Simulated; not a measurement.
## Unnamed-code run on MnO (R3m, 4 atoms in the cell): self-consistent single point

Level of theory: PBE+U (plane waves, PAW; the unnamed code).

This input was run:

Unnamed-code input:
```yaml
crystal:
  lattice:
    - [4.417800, 2.208900, 2.208900]
    - [2.208900, 4.417800, 2.208900]
    - [2.208900, 2.208900, 4.417800]
  atoms:
    - { symbol: Mn, position: [0.003267, 0.003267, 0.003267], spin: 5.0 }
    - { symbol: Mn, position: [0.500000, 0.500000, 0.500000], spin: -5.0 }
    - { symbol: O, position: [0.250000, 0.250000, 0.250000] }
    - { symbol: O, position: [0.750000, 0.750000, 0.750000] }
basis:
  ecutwfc: 420.0
kpoints:
  mp_grid: { grid: [9, 9, 9] }
hamiltonian:
  xc: pbe
  pseudopotentials: { kind: paw }
  hubbard: { sites: [{ species: Mn, l: d, u_eff: 3.9 }] }
magnetization:
  spin_polarized: true
scf:
  occupations: { method: fermi_dirac, width: 0.01 }
output:
  forces: true
  eigenvalues: true
  stress: true
```

Output, abridged:

```
WARN dft: RAYON_NUM_THREADS=1 ignored (pool sized by the plan → 1); use --threads N
basis.fft_grid_basis auto: the FFT boxes are laid along the combinations [[1, 0, -1], [0, 1, -1], [0, 0, 1]] of the cell's own vectors, 3.124, 3.124 and 5.411 …
Mn: projections on atomic orbitals take those of the free atom [Ne] 3s2 3p6 3d5 4s2, of charge +0.00 (hamiltonian.pseudopotentials.projection_atoms) …
O: projections on atomic orbitals take those of the free atom [He] 2s2 2p4, of charge +0.00 (hamiltonian.pseudopotentials.projection_atoms) …
Pseudopotentials: kind: paw
Pseudopotential: Mn, paw, valence charge 15
Pseudopotential: O, paw, valence charge 6
Crystal: 4 atoms, lattice volume = 43.111 Å³
Basis set: ecut = 420 eV, 821 PW (Γ), FFT grids on a1−a3, a2−a3, a3, exchange–correlation on 48×48×80 points (8 copies of the dense FFT grid, shifted against one another)
Bands: 32, of which v1, the nominal top of the filled ones, is band 21 counted from 1 (20 counted from 0)
Symmetry: 6 space group operations
Space group: R3m (ITA 160), of the structure as read, at distance tolerance 3.5e-5 Å
Magnetic group: BNS 160.65 (UNI 1295), of the structure as read, at distance tolerance 3.5e-5 Å
k-points: 85 of 729 (time reversal used)
Initial density: superposition of atomic densities (chi_scale 0.1, normalization cell, long waves kept (reshape's long-wave potential 0.01 eV rms))
Starting moments: Σ|m| = 10 μB on 2 of 4 sites
Starting magnetic order: compensated ferrimagnet; no operation exchanges its spin sublattices
Initial wavefunctions: pseudopotential atomic-orbital guess
Eigensolver: davidson
Functional: x = pbe(κ = 0.804, μ = 0.2195149727645171), c = pbe(β = 0.06672455060314922)
SCF iter   1: F=—  HF=-8932.698168 eV  |F-HF|=—  |Δ(HF+E_count)|=         —  Δρ=8.95e-2 (↑8.95e-2 ↓8.94e-2)  dr2=1.07e1  dr2_m=1.01e-1  M=0.000 μB ∫|m|=9.105 μB  β_m=1.00  ethr=3.10e-3  ⟨swp⟩=4.2  Hψ=18984  notcnv=0  defer=4
all-band conjugate gradients solve this SCF's bands
preconditioner: auto → none
SCF iter   2: F=—  HF=-8931.205048 eV  |F-HF|=—  |Δ(HF+E_count)|=    1.49e0  Δρ=2.71e-2 (↑2.71e-2 ↓2.70e-2)  dr2=8.93e-1  dr2_m=7.24e-2  M=0.000 μB ∫|m|=9.430 μB  β_m=1.00  ethr=3.10e-3  ⟨swp⟩=3.2  Hψ=12573  notcnv=0  defer=746
SCF iter   3: F=—  HF=-8931.072996 eV  |F-HF|=—  |Δ(HF+E_count)|=   1.32e-1  Δρ=1.12e-2 (↑1.12e-2 ↓1.12e-2)  dr2=1.39e-1  dr2_m=2.64e-3  M=0.000 μB ∫|m|=9.429 μB  β_m=1.00  ethr=2.13e-3  ⟨swp⟩=2.6  Hψ=9387  notcnv=0  defer=770
SCF iter   4: F=—  HF=-8931.127673 eV  |F-HF|=—  |Δ(HF+E_count)|=   5.47e-2  Δρ=6.38e-3 (↑6.38e-3 ↓6.38e-3)  dr2=2.48e-2  dr2_m=1.12e-3  M=0.000 μB ∫|m|=9.427 μB  β_m=0.30  ethr=3.32e-4  ⟨swp⟩=2.1  Hψ=8160  notcnv=0  defer=770
Mixer restart at iter 4: flushing history
spin-set hold released at iteration 4 (site moments contracting)
SCF iter   5: F=—  HF=-8931.143166 eV  |F-HF|=—  |Δ(HF+E_count)|=   1.55e-2  Δρ=4.15e-3 (↑4.15e-3 ↓4.15e-3)  dr2=1.06e-2  dr2_m=8.41e-4  M=0.000 μB ∫|m|=9.430 μB  β_m=0.64  ethr=5.91e-5  ⟨swp⟩=2.2  Hψ=6235  notcnv=0  defer=770
SCF iter   6: F=—  HF=-8931.166899 eV  |F-HF|=—  |Δ(HF+E_count)|=   2.37e-2  Δρ=3.68e-3 (↑3.68e-3 ↓3.68e-3)  dr2=1.88e-2  dr2_m=1.14e-4  M=0.000 μB ∫|m|=9.421 μB  β_m=0.48  ethr=2.53e-5  ⟨swp⟩=3.0  Hψ=10355  notcnv=0  defer=770
SCF iter   7: F=—  HF=-8931.162261 eV  |F-HF|=—  |Δ(HF+E_count)|=   4.64e-3  Δρ=6.59e-4 (↑6.59e-4 ↓6.56e-4)  dr2=1.50e-4  dr2_m=1.32e-4  M=0.000 μB ∫|m|=9.429 μB  β_m=0.60  ethr=2.53e-5  ⟨swp⟩=2.6  Hψ=8125  notcnv=0  defer=770
SCF iter   8: F=—  HF=-8931.162273 eV  |F-HF|=—  |Δ(HF+E_count)|=   1.21e-5  Δρ=1.99e-4 (↑1.97e-4 ↓1.99e-4)  dr2=1.81e-5  dr2_m=1.02e-5  M=0.000 μB ∫|m|=9.429 μB  β_m=0.64  ethr=3.57e-7  ⟨swp⟩=2.0  Hψ=9150  notcnv=0  defer=770
SCF iter   9: F=—  HF=-8931.162280 eV  |F-HF|=—  |Δ(HF+E_count)|=   7.05e-6  Δρ=1.66e-4 (↑1.66e-4 ↓1.65e-4)  dr2=4.23e-5  dr2_m=1.18e-6  M=0.000 μB ∫|m|=9.429 μB  β_m=0.47  ethr=4.30e-8  ⟨swp⟩=2.1  Hψ=8625  notcnv=0  defer=770
SCF iter  10: F=—  HF=-8931.162271 eV  |F-HF|=—  |Δ(HF+E_count)|=   9.17e-6  Δρ=4.02e-5 (↑3.94e-5 ↓4.02e-5)  dr2=8.21e-7  dr2_m=4.16e-7  M=0.000 μB ∫|m|=9.429 μB  β_m=0.44  ethr=4.30e-8  ⟨swp⟩=2.0  Hψ=6805  notcnv=0  defer=770
SCF iter  11: F=-8931.162271 eV  HF=-8931.162271 eV  |F-HF|=2.42e-8  |Δ(HF+E_count)|=   2.01e-8  Δρ=8.78e-6 (↑8.65e-6 ↓8.78e-6)  dr2=1.27e-8  dr2_m=2.50e-8  M=0.000 μB ∫|m|=9.429 μB  ethr=2.38e-10  ⟨swp⟩=8.1  Hψ=26710  notcnv=0
SCF 1 converged in 11 iterations: F = -8931.162271 eV  dr2 = 1.27e-8
SCF converged after 11 iterations
Magnetization: 0.0000 μB (21.0000 up, 21.0000 down)
Absolute magnetization: 9.4301 μB (∫|ρ↑−ρ↓|, with the PAW one-centre terms)
Spin contamination: 4.9229 ħ² per cell (⟨S²⟩ above its minimum at these occupations)
Per-site moments (μB) at R_I (Å): [(4.190534603836615, 0.899421713737509), (-4.2155644280883955, 0.9111712500000001), (-0.005047792327976648, 0.9111712500000001), (0.00506361708192554, 0.899421713737509)]
Free energy (F): -8931.162271 eV
Harris-Foulkes:  -8931.162271 eV  (|F-HF|=2.42e-8)
Internal energy: -8931.162271 eV  (E = F + TS)
E sigma→0 (E₀):  -8931.162271 eV
Fermi energy:    13.093908 eV
--- Per-component energies (eV) ---
  E_band       = -500.344459
  E_kinetic    = 949.063071
  E_local      = -4422.280070  (includes V_loc(G=0)·N_el)
  E_nonlocal   = 606.917169
  E_hartree    = 1774.686043
  E_xc         = -369.744463
  E_vxc        = -472.348095  (∫ρ·V_xc dr)
  E_hubbard    = 1.190422  (on-site DFT+U / exact-exchange correction)
  E_vhub       = -18.203193  (the Hubbard potential's part of the band-sum identity)
  E_paw        = -2932.606376  (= ΣΔE_a)
  E_vpaw       = -692.865627  (= ΣTr[D̂ρ^β])
  E_aug_tail   = 0.004884  (compensation charges beyond the density's cutoff)
  E_ewald      = -4538.392950
  E_smearing   = -0.000000  (= −TS)
  E_closure    = 0.000000  (closes the sum)
  Σ components = -8931.162271   (vs F -8931.162271, Δ=0.00e0)
--- Forces (eV/Å), atoms counted from 1 ---
  atom   1  Mn    -0.33001087    -0.33001087    -0.33001087
  atom   2  Mn     0.20602682     0.20602682     0.20602682
  atom   3  O      0.05661469     0.05661469     0.05661469
  atom   4  O      0.06737905     0.06737905     0.06737905
  max |Σ_I F_I| component: 9.68e-6 eV/Å
--- Stress (GPa, compression-positive) ---
       10.078013      -1.224966      -1.224966
       -1.224966      10.078013      -1.224966
       -1.224966      -1.224966      10.078013
  P = ⅓ Tr σ = 10.0780 GPa (100.780 kbar)
  The stress holds the Pulay correction. Without it, at fixed plane waves, as pw.x and ABINIT print it: P = 9.4473 GPa
--- Band table (eV; the first three rows and the last of 170) ---
  k-point 0 ↑: bands = ["-68.0930", "-63.0961", "-36.8705", "-36.8333", "-36.8333", "-31.9669", "-31.9329", "-31.9329", "-6.2165", "-5.1111", "5.5472", "7.2194", "7.2194", "8.8522", "8.8522", "9.4891", "10.4333", "10.4357", "10.4357", "11.5301", [...]
  k-point 1 ↑: bands = ["-68.0924", "-63.0955", "-36.8695", "-36.8394", "-36.8348", "-31.9657", "-31.9406", "-31.9347", "-6.1194", "-5.1096", "5.7385", "7.1704", "7.2850", "8.5988", "8.7342", "9.3730", "9.8826", "10.2838", "10.4489", "11.5578", [...]
  k-point 2 ↑: bands = ["-68.0909", "-63.0938", "-36.8670", "-36.8548", "-36.8386", "-31.9629", "-31.9599", "-31.9394", "-5.8709", "-5.0952", "6.1941", "7.0772", "7.4070", "7.6849", "8.5811", "9.1294", "9.3981", "10.1443", "10.3438", "11.6333", [...]
  k-point 84 ↓: bands = ["-68.0900", "-63.0981", "-36.8662", "-36.8367", "-36.8321", "-31.9698", "-31.9435", "-31.9377", "-5.8079", "-5.4726", "6.7302", "6.9647", "7.4351", "8.4310", "8.6557", "8.6924", "9.2194", "9.9314", "10.4624", "11.6727", [...]
Occupation matrices written to occupation_matrices
```

The run converged in 11 iterations.

The starting cell has typed, rounded lattice constants, without a prior relaxation at this level. Its lattice was rescaled by up to half a per cent. One atom was moved a little off its site on purpose. The magnetic order is the one reached from the typed start; others were not searched systematically. With U or open f shells several self-consistent states can exist. With a pressure of about 10 GPa the cell is away from its equilibrium volume at this level. The unnamed code's pressure includes its estimate of the finite-basis (Pulay) stress. Without the estimate this run gives 9.45 GPa.

These are the values that this program gave, and no reference: magnets with a U can end in a higher state.
